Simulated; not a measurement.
A structure of Ge 7H (hccchhh) (a stacking that need not occur in nature) off equilibrium:

```yaml
crystal:
  lattice:
    - [4.07294, 0.00000, 0.00000]
    - [-2.03647, 3.52727, 0.00000]
    - [0.00000, 0.00000, 23.27876]
  atoms:
    - { symbol: Ge, position: [0.00000, 0.00000, 0.00000] }
    - { symbol: Ge, position: [0.00000, 0.00000, 0.10714] }
    - { symbol: Ge, position: [0.66667, 0.33333, 0.14286] }
    - { symbol: Ge, position: [0.66667, 0.33333, 0.25000] }
    - { symbol: Ge, position: [0.33333, 0.66667, 0.28571] }
    - { symbol: Ge, position: [0.33333, 0.66667, 0.39286] }
    - { symbol: Ge, position: [0.00000, 0.00000, 0.42857] }
    - { symbol: Ge, position: [0.00000, 0.00000, 0.53571] }
    - { symbol: Ge, position: [0.66667, 0.33333, 0.57143] }
    - { symbol: Ge, position: [0.66667, 0.33333, 0.67857] }
    - { symbol: Ge, position: [0.00000, 0.00000, 0.71429] }
    - { symbol: Ge, position: [0.00000, 0.00000, 0.82143] }
    - { symbol: Ge, position: [0.66667, 0.33333, 0.85714] }
    - { symbol: Ge, position: [0.66667, 0.33333, 0.96429] }
```

These are PBE (plane waves to 420 eV, PAW) values and carry that method's errors. Scalar-relativistic, without spin–orbit coupling. Its k-point mesh 12×12×2, Fermi–Dirac width 0.01 eV.

### Question
What forces act on the atoms (eV/Å, in the order given), and what is the pressure?

### Answer
| atom | Fx | Fy | Fz |
|---|---|---|---|
| Ge1 | 0.000 | 0.000 | -0.063 |
| Ge2 | 0.000 | 0.000 | 0.090 |
| Ge3 | 0.000 | 0.000 | 0.044 |
| Ge4 | 0.000 | 0.000 | -0.014 |
| Ge5 | 0.000 | 0.000 | 0.000 |
| Ge6 | 0.000 | 0.000 | 0.000 |
| Ge7 | 0.000 | 0.000 | 0.014 |
| Ge8 | 0.000 | 0.000 | -0.044 |
| Ge9 | 0.000 | 0.000 | -0.090 |
| Ge10 | 0.000 | 0.000 | 0.063 |
| Ge11 | 0.000 | 0.000 | -0.038 |
| Ge12 | 0.000 | 0.000 | 0.041 |
| Ge13 | 0.000 | 0.000 | -0.041 |
| Ge14 | 0.000 | 0.000 | 0.038 |

Pressure: -0.03 GPa.
